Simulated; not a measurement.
Cell and atoms of amorphous Si24O51Mo:

```xyz
76
Lattice="10.0709 0.1288 0.1782 0.1288 10.4693 -0.0190 0.1782 -0.0190 10.8553" Properties=species:S:1:pos:R:3 pbc="T T T"
Si     8.9771     3.7825     1.5573
Si     0.8267     8.0742     9.4697
Si     3.3755     5.0455     7.1376
Si     6.8838     1.7223     7.0963
Si     7.0749     5.5924     4.5532
Si     7.7172     1.1833     1.4500
Si     0.9640     7.3464     2.4476
Si     1.3470     6.0409     5.2570
Si     8.0983     6.4965     1.7044
Si     9.1819    10.2630     6.8875
Si     6.3269     8.2047    10.7865
Si     5.1221    10.4597     1.4606
Si     6.3658     0.6196     9.9328
Si     9.6962     4.0308     4.3881
Si     0.7034     1.3628     5.1587
Si     5.1999     5.5306     9.5194
Si     0.4300     9.9239     1.0259
Si     1.5565     2.1415     0.6625
Si     9.9177     7.6244     7.6029
Si     2.2959     6.0918     0.0471
Si     9.6933     2.2698     7.9042
Si     4.9733     3.3350     5.1783
Si     1.4870     3.8310     9.3583
Si     3.1411     1.6869     3.2004
O      8.3273     5.1024     0.8621
O      7.6772     1.2669    10.6796
O      2.7575     6.1125     6.0340
O      7.4815     0.2210     6.4788
O      2.0801     1.1685     4.3474
O      3.8922     3.7559     6.2896
O      2.3775     2.6694    10.1161
O     10.2573     9.2443    10.6891
O      8.2178     2.6497     7.2824
O      6.1796     4.3348     9.5242
O      8.3682     4.7174     5.0306
O      5.7636     4.6532     4.6494
O      9.0479     0.3053     1.8268
O     10.1869    10.4948     5.6333
O      6.2437     9.2770     4.4437
O      2.1978     7.4479    10.0247
O      1.2718     7.0898     4.0265
O      2.1494     4.4521     8.0305
O      6.4364     0.4418     2.1321
O      1.0209     8.5962     7.8705
O     10.1051     2.8745     0.8229
O      9.7006     2.4027     4.5101
O      3.8206     0.3645     2.5350
O      5.9725     2.2611     5.9003
O     10.1270     3.2869     9.0572
O      9.7585     4.4183     2.8346
O      5.3078     8.8405     6.9123
O      1.2773     5.0360    10.4421
O      6.9438     6.8615     5.6222
O      4.2600     2.6237     3.9060
O      6.1392     1.2733     8.4563
O      7.4095     7.6270     0.7867
O      0.8365     2.1071     6.6136
O      2.3754     2.5409     2.0253
O      3.9102     5.4439    10.6234
O     10.1963     6.5642     6.4645
O      9.5063     7.1265     2.2240
O      1.4445     0.5247     0.6166
O      7.8343     2.7094     2.0306
O      7.1989     6.1871     3.0507
O      0.9985     4.5034     4.8494
O      2.0489     6.4652     1.6165
O      5.7217     7.0897     9.8324
O      8.7274     8.6552     6.9943
O      5.1158     8.8708     1.0665
O      4.4543     5.8133     8.0222
O      9.6969     7.1165     9.1398
O      1.1096     8.9452     2.1368
O      9.4549     0.6384     8.2379
O      6.7966     9.4678     9.8145
O      5.0509     0.8065    10.9052
Mo     6.6822     8.6857     5.9567
```

Level of theory: PBE, scalar-relativistic without spin-orbit coupling (plane waves to 420 eV, PAW).

It comes from a melt-quench run on a machine-learned potential (CHGNet), relaxed afterwards by DFT. O atoms were pushed apart under 1.9 Å during the dynamics, to hinder bonds among them. The hot cell started wider than the set density and was brought back towards it in steps. It is the lowest in DFT energy of 2 quenches. It is a model cell: composition and starting density were chosen by hand, and all elements were melted together. No dispersion term was used. Its density started from a set value of 2.30 and ended at 2.30 g/cm³. The quench (nominally 400 K/ps over its main leg) was far faster than any real one, so the model tends to hold more defects than a real film. One small periodic cell is one sample of the glass; other quenches scatter about these values. The volume was held where the preparation left it and the shape relaxed, at a PBE pressure of 1.3 GPa. Stress components on the final sampling reach 1.4 GPa.

Cut-offs for bonds: Si-Si 2.60 Å, Si-O 1.90 Å, Si-Mo 2.74 Å, O-O 1.58 Å, O-Mo 2.42 Å, Mo-Mo 3.04 Å. Two cations that share two anions don't count as bonded, nor two that share one unless they lie closer than Si-Si 2.38 Å, Si-Mo 2.66 Å, Mo-Mo 2.95 Å.

### Question
Give the coordination numbers, mean bond lengths and angles.

### Answer

```json
{
  "Mean coordination of Si by anions": "4.00 (24 with 4)",
  "Mean coordination of O": "1.98 (3 with 1, 46 with 2, 2 with 3)",
  "Mean coordination of Mo by anions": "5.00 (1 with 5)",
  "Mean Si-O bond": "1.636 Å (spread 0.027 Å, 96 counted)",
  "Mean O-Mo bond": "1.959 Å (spread 0.271 Å, 5 counted)",
  "Bond angle at Si": "mean 109.4°, spread 5.2°",
  "Bond angle at O": "mean 132.6°, spread 16.5°",
  "Bond angle at Mo": "mean 104.8°, spread 22.4°"
}
```

### Question
Which atoms depart from the most common coordination of their element?

### Answer
O28 has 3 (Si10 1.68 Å, Si4 1.73 Å, Mo76 2.27 Å); O34 has 1 (Si16 1.55 Å); O39 has 1 (Mo76 1.68 Å); O51 has 1 (Mo76 1.68 Å); O68 has 3 (Si10 1.67 Å, Si19 1.69 Å, Mo76 2.29 Å).

### Question
List the pairs of like atoms that count as bonded by the rules above.

### Answer
There are none by these rules.
